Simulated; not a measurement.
Reference: MoS₂ (R3m), PBEsol+D3BJ, rigid bands (plane waves, PAW, scalar-relativistic); axes and stresses refer to this cell.

```
MoS2
1.0
    1.55784     0.89942     5.78523
   -1.55784     0.89942     5.78523
    0.00000    -1.79884     5.78523
Mo S
1 2
Cartesian
  0.00000   0.00000  17.35109
  0.00000   0.00000   7.34120
  0.00000   0.00000   4.22266
```

The electron mass along x is 0.66 mₑ. The electron mass along z is 0.44 mₑ and the hole mass along x is 0.48 mₑ.

Problem. Change: spin-orbit coupling switched on. What happens to electron mass along x, electron mass along z, hole mass along x?

Solution. electron mass along x moves little, to 0.65 mₑ; electron mass along z moves little, to 0.44 mₑ; hole mass along x moves little, to 0.48 mₑ.

Masses are for dilute carriers at 300 K, harmonic means over directions unless an axis is named. Spin-orbit coupling is left out of the reference values.

MoS2 (R3m) is not the form stable at room temperature and pressure; it is a metastable, high-pressure, high- or low-temperature or hypothetical form. PBEsol with a dispersion correction tends to overbind, so the cell can be several per cent short, in bad cases over ten, which usually narrows a gap: MoS2 (R3m).
